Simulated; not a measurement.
**Sn, response to strain**

Consider Sn in the diamond structure (space group Fd-3m, No. 227; relaxed with 0.1 eV smearing).

```
Sn
1.0
    0.00000     3.32808     3.32808
    3.32808     0.00000     3.32808
    3.32808     3.32808     0.00000
Sn
2
Direct
  0.00000   0.00000   0.00000
  0.25000   0.25000   0.25000
```

Cartesian axes are those of the cell as printed.

Strains are applied to the cell and any free atomic positions relax; under biaxial strain the out-of-plane vector relaxes too.

Calculations: PBE (plane waves to 420 eV, PAW, without spin-orbit coupling).

Notes on the quantities. pressure: mean of the normal stresses, compression positive; energy relative to the base: free energy F.

```json
[
 {"case": "base", "pressure": "0.0 GPa", "shortest interatomic distance": "5.447 bohr", "ratio −ε⊥/ε∥": "–", "energy relative to the base": "0 meV/atom"},
 {"case": "biaxial strain −3.00 %, plane normal [001], relaxed out of plane", "pressure": "…", "shortest interatomic distance": "…", "ratio −ε⊥/ε∥": "0.96", "energy relative to the base": "…"},
 {"case": "biaxial strain −2.00 %, plane normal [001], relaxed out of plane", "pressure": "0.8 GPa", "shortest interatomic distance": "5.410 bohr", "ratio −ε⊥/ε∥": "0.96", "energy relative to the base": "+5.4 meV/atom"},
 {"case": "biaxial strain −1.50 %, plane normal [001], relaxed out of plane", "pressure": "0.6 GPa", "shortest interatomic distance": "5.419 bohr", "ratio −ε⊥/ε∥": "0.95", "energy relative to the base": "+3.0 meV/atom"},
 {"case": "biaxial strain −1.00 %, plane normal [001], relaxed out of plane", "pressure": "0.4 GPa", "shortest interatomic distance": "5.428 bohr", "ratio −ε⊥/ε∥": "0.96", "energy relative to the base": "+1.3 meV/atom"},
 {"case": "biaxial strain −0.50 %, plane normal [001], relaxed out of plane", "pressure": "0.2 GPa", "shortest interatomic distance": "5.437 bohr", "ratio −ε⊥/ε∥": "–", "energy relative to the base": "+0.3 meV/atom"},
 {"case": "biaxial strain +1.00 %, plane normal [001], relaxed out of plane", "pressure": "-0.4 GPa", "shortest interatomic distance": "5.466 bohr", "ratio −ε⊥/ε∥": "0.97", "energy relative to the base": "+1.3 meV/atom"},
 {"case": "biaxial strain +1.50 %, plane normal [001], relaxed out of plane", "pressure": "-0.5 GPa", "shortest interatomic distance": "5.475 bohr", "ratio −ε⊥/ε∥": "0.96", "energy relative to the base": "+2.8 meV/atom"},
 {"case": "biaxial strain +2.50 %, plane normal [001], relaxed out of plane", "pressure": "-0.8 GPa", "shortest interatomic distance": "5.495 bohr", "ratio −ε⊥/ε∥": "0.97", "energy relative to the base": "+7.6 meV/atom"},
 {"case": "biaxial strain +3.00 %, plane normal [001], relaxed out of plane", "pressure": "-1.0 GPa", "shortest interatomic distance": "5.505 bohr", "ratio −ε⊥/ε∥": "0.97", "energy relative to the base": "+11 meV/atom"}
]
```

**Question.** Some entries are withheld; estimate them.

**Answer.** 
- biaxial strain −3.00 %, plane normal [001], relaxed out of plane, pressure: 1.2 GPa
- biaxial strain −3.00 %, plane normal [001], relaxed out of plane, shortest interatomic distance: 5.392 bohr
- biaxial strain −3.00 %, plane normal [001], relaxed out of plane, energy relative to the base: +12 meV/atom

Stability against distortions was not tested.

The program is a first-principles code.
